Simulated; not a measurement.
**Do energy and pressure agree? Two volumes of AgCl (I4mm, 2 atoms in the cell)**

```
AgCl
1.0
    0.00000     2.76112     2.76112
    2.76112     0.00000     2.76112
    2.76112     2.76112     0.00000
Ag Cl
1 1
Cartesian
  0.00000   0.00000   0.05000
  2.76112   2.76112   2.76112
```

Computed with PBE (plane waves, PAW).

Settings: basis.ecutwfc = 1010 eV; kpoints.mp_grid.grid = 8 8 8; hamiltonian.xc = pbe; hamiltonian.pseudopotentials = {kind: paw} (the program's default PAW files); scf.occupations.method = fermi_dirac; scf.occupations.width = 0.02 eV. This cutoff ends a ladder whose last two steps agree within 1 meV/atom.

The second cell is the first with its lattice scaled by 0.98, at the same fractional positions.

The starting cell has typed, rounded lattice constants, without a prior relaxation at this level. Its lattice was rescaled by up to half a per cent. One atom was moved a little off its site on purpose. The program's pressure includes its estimate of the finite-basis (Pulay) stress.

| cell | volume (Å³/atom) | pressure (GPa) | F less the first cell's (meV/atom) |
|---|---|---|---|
| first | 21.0503 | 2.33 | 0.00 |
| second | 19.8124 | 6.12 | ? |

Question: Estimate the energy of the second cell from the pressures, and the bulk modulus between the two volumes.

Answer: With P = −dF/dV, the trapezoid gives ΔF ≈ −(P₁ + P₂)/2 · ΔV = −(4.225 GPa) · (-1.2379 Å³) = 32.64 meV/atom (1 eV/Å³ = 160.22 GPa). The modulus at fixed fractional positions is B = −ΔP/Δln V = 63 GPa, a mean over the interval; zero pressure lies outside it, so this is not the modulus at equilibrium. P(V) is curved, so the trapezoid lies high by about |ΔV|³·B·(1 + B′)/(12·V̄²) = 0.74 meV/atom for an assumed B′ = 4, which leaves 31.90 meV/atom. The runs gave 31.78 meV/atom, a miss of 0.12 meV/atom. Cases were kept where this miss is small, so the page shows the method and is no test of it.

Left out of this page: 15 runs of the series outside the window shown, repeating another row's setting, or not comparable.

Keys are those of the program.
